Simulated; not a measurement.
Bond-angle distributions (per cent of the angles at each element, bins of 10°) of a relaxed model of amorphous W$_{16}$Si$_{32}$ at 8.70 g/cm³. These are PBE, scalar-relativistic without spin-orbit coupling (plane waves to 420 eV, PAW) values and carry that method's errors.

Preparation: random packing, a CHGNet melt and quench, and a DFT relaxation. The hot cell was widened where its pressure passed 15 GPa and brought back towards the set density. It is the lowest in DFT energy of 2 quenches. It is a model cell: composition and starting density were chosen by hand, and all elements were melted together. No dispersion term was used. Its density started from a set value of 8.82 and ended at 8.70 g/cm³. The simulated quench (nominally 200 K/ps over its main leg) is rapid and tends to freeze in more defects than a deposited or slowly cooled glass has. A cell of this size samples the disorder only roughly. Volume and shape were free in the relaxation. On a 2×2×2 Γ-centred mesh force components of up to 0.40 eV/Å stay, since the relaxation ran on one k-point at (1/4, 1/4, 1/4).

Cut-offs for bonds: W-W 3.88 Å, W-Si 3.28 Å, Si-Si 2.74 Å. Angles below 50° are not listed, so the column at W falls short of 100.

```csv
angle (°),at W,at Si
50-60,18,11
60-70,9,18
70-80,6,10
80-90,6,6
90-100,10,4
100-110,10,9
110-120,10,12
120-130,6,10
130-140,6,8
140-150,5,6
150-160,4,2
160-170,3,3
170-180,1,1
```

They go with these counts of neighbours within the cut-offs, W-W contacts included: W mean 12.2, most often 12; Si mean 6.7, most often 6.
